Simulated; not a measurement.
A stack in vacuum: 5 layers of PtSe2, started at parallel, no shift (PtSe2 octahedral (1T); facing atoms over hollows or bridges).

The numbers are results of PBE+D3(BJ) (plane waves to 420 eV, PAW), not measurements. Spin–orbit coupling is left out; PBE gaps are too small against experiment. Its k-point mesh 9×9×1, Fermi–Dirac width 0.01 eV. A dipole correction is on.

### Question
Predict its spacing and gap.

### Answer
* **gap between facing atomic planes**: 2.35, 2.30, 2.30, 2.35 Å
* **step of the vacuum level across the stack (top less bottom)**: 0.00 eV
* **bonding between the layers**: the short spacing points to stronger coupling than in a plain van der Waals contact; spacing alone does not show a full chemical bond
* **PBE gap over the mesh and listed points off it**: closed
